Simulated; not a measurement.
```yaml
crystal:
  lattice:
    - [3.88861, 0.00000, 0.00000]
    - [-1.94430, 3.36763, 0.00000]
    - [0.00000, 0.00000, 31.86482]
  atoms:
    - { symbol: Ga, position: [0.00000, 0.00000, 0.00042] }
    - { symbol: P, position: [0.00000, 0.00000, 0.07556] }
    - { symbol: Ga, position: [0.66667, 0.33333, 0.10059] }
    - { symbol: P, position: [0.66667, 0.33333, 0.17536] }
    - { symbol: Ga, position: [0.33333, 0.66667, 0.20035] }
    - { symbol: P, position: [0.33333, 0.66667, 0.27516] }
    - { symbol: Ga, position: [0.00000, 0.00000, 0.30016] }
    - { symbol: P, position: [0.00000, 0.00000, 0.37497] }
    - { symbol: Ga, position: [0.66667, 0.33333, 0.39997] }
    - { symbol: P, position: [0.66667, 0.33333, 0.47479] }
    - { symbol: Ga, position: [0.33333, 0.66667, 0.49979] }
    - { symbol: P, position: [0.33333, 0.66667, 0.57460] }
    - { symbol: Ga, position: [0.00000, 0.00000, 0.59959] }
    - { symbol: P, position: [0.00000, 0.00000, 0.67437] }
    - { symbol: Ga, position: [0.66667, 0.33333, 0.69951] }
    - { symbol: P, position: [0.66667, 0.33333, 0.77466] }
    - { symbol: Ga, position: [0.00000, 0.00000, 0.79985] }
    - { symbol: P, position: [0.00000, 0.00000, 0.87494] }
    - { symbol: Ga, position: [0.66667, 0.33333, 0.90013] }
    - { symbol: P, position: [0.66667, 0.33333, 0.97522] }
```

All values below come from PBE (plane waves to 420 eV, PAW). No spin–orbit coupling; PBE gaps are too small against experiment. Its k-point mesh 9×9×2, Fermi–Dirac width 0.01 eV.

Q: Which polytype is this, and how does it compare with the cubic form?

A: GaP 10H (hcccccchhh), stacking ACBACBACAC, hexagonality 40 %, space group P3m1 (a stacking that need not occur in nature); +3.7 meV/atom against 3C, layer spacing over a = 0.8194 (ideal 0.8165).
